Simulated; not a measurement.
A hypothetical phase is included: elements placed on a structure type, which no database files for this compound.

By PBEsol, the system below comes out a metal.

Number of open channels a spin (the run has no spin polarisation) at the Fermi level over the two-dimensional zone of Nb (Fd-3m, diamond, 2 atoms a cell, 24.6 Å³ an atom), current along the normal of (111), in fractions of the in-plane reciprocal vectors; no spin-orbit coupling.

These are PBEsol (plane waves, PAW) values and carry that method's errors.

```
|777777522257777779777222227779|
|777777552255777777757222222757|
|777777755225577777777222552227|
|577777775505577777775222575222|
|255777775200257777755222255222|
|225557777200027777555222222222|
|222225225552225552252222222722|
|555520000555555550000255557777|
|775555000255555552000555577757|
|777755200255555555200255777777|
|777777775555550055555577777777|
|977777777555550005555577777777|
|777777777555555005555557777777|
|797777775202555555555202577777|
|775777555500025555555200055557|
|577775555200005555555500002555|
|222722222225225552225552252222|
|222222222255557750000577555522|
|222255222255777775200257777755|
|522257522257777777550557777777|
|772225522277777777552255777777|
|777722222777777777755255777777|
|797772222277797777775222577777|
|977775222257777977775222257777|
```
Scale: ten equal steps from 0 (start of '0') to 4 (end of '9'), in the order '0123456789'; x runs from -0.500 to 0.467, y from -0.500 (bottom) to 0.467 (top).

**Question.** The cell's area is 14.63 Å². Estimate the mean number of channels and the conductance per area of one spin.

**Answer.** Mean 2.01 channels, 7 % of the zone closed; G/A = 3.874 × 10⁻⁵ S × 2.01 / 14.63 Å² = 0.53 × 10¹⁵ S/m².
